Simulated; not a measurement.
# Response to strain in TiAl

Take TiAl (space group P4/mmm, No. 123; a = 2.813 Å, c = 4.062 Å; relaxed with 0.1 eV smearing) as the base. Axes: x, y, z lie along a, b, c of the conventional cell.

Strains are applied to the cell and any free atomic positions relax.

The values are results of DFT with r2SCAN, PAW potentials and a 500 eV plane-wave cutoff, no spin-orbit coupling, not measurements.

Candidates:
(a) uniaxial strain ε_zz = +3.00 %
(b) uniaxial strain ε_zz = +1.00 %
(c) uniaxial strain ε_zz = +2.00 %
(d) uniaxial strain ε_zz = +0.50 %

Notes on the quantities. energy relative to the base: free energy F.

Q: Order them by energy relative to the base, lowest first.

A: (d) uniaxial strain ε_zz = +0.50 % (+0.2 meV/atom), (b) uniaxial strain ε_zz = +1.00 % (+0.9 meV/atom), (c) uniaxial strain ε_zz = +2.00 % (+3.7 meV/atom), (a) uniaxial strain ε_zz = +3.00 % (+8.1 meV/atom)

No phonon test of stability was made. The final runs are not spin-polarised.
